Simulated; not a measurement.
Base system: KF in the rock salt structure (space group Fm-3m, No. 225; a = 5.421 Å). Axes: x, y, z lie along the cube axes.

Level of theory: PBE, PAW, 420 eV (no spin-orbit coupling).

Strains are applied to the cell and any free atomic positions relax; under biaxial strain the out-of-plane vector relaxes too.

One change was made to it. Results:

The band gap drops by 0.09 eV to 5.87 eV; the valence-band top at Γ (three highest levels, from the VBM) changes from 0.00, 0.00, 0.00 eV to 0.00, -0.02, -0.02 eV; the electron mass is still 0.55 mₑ (at Γ).

Which change produced these results?
A) biaxial strain +2.00 %, plane normal [001], relaxed out of plane
B) biaxial strain −2.50 %, plane normal [001], relaxed out of plane
C) biaxial strain +1.00 %, plane normal [001], relaxed out of plane
D) biaxial strain −1.00 %, plane normal [001], relaxed out of plane

C, biaxial strain +1.00 %, plane normal [001], relaxed out of plane. For comparison, the band gap in the other runs: biaxial strain −2.50 %, plane normal [001], relaxed out of plane gives 6.13 eV; biaxial strain +2.00 %, plane normal [001], relaxed out of plane gives 5.79 eV; biaxial strain −1.00 %, plane normal [001], relaxed out of plane gives 6.03 eV.

Effective masses come from finite differences of ±0.01 Å⁻¹. Whether these cells are dynamically stable was not tested.
